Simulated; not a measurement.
Functionals compared on the clean (100) surface of cubic SrVO3 (2x2 surface cell, cut with top plane O + Sr), in the program (plane waves, PAW). The structure was relaxed with PBE; the other rows are single points on it. Cutoff 420 eV (500 eV for r2SCAN).

Slab: 48 atoms, 7.8 Å thick at the start (thin: gaps and levels are the slab's own); k 4x4x1, smearing 0.1 eV, dipole-corrected; 20 atoms held, the rest relaxed; start symmetry kept, larger cells not searched; no spin, no spin-orbit, no U. These notes are the PBE run's.

```csv
functional,work function of the top face (eV),rough cost of the single point
PBE,1.78,–
RPBE,1.62,roughly 4 core-minutes
r2SCAN,…,roughly 9 core-minutes
```

Fill in the missing entries.


- r2SCAN, work function of the top face (eV): 1.71

The program is a quantum-chemistry and plane-wave code.
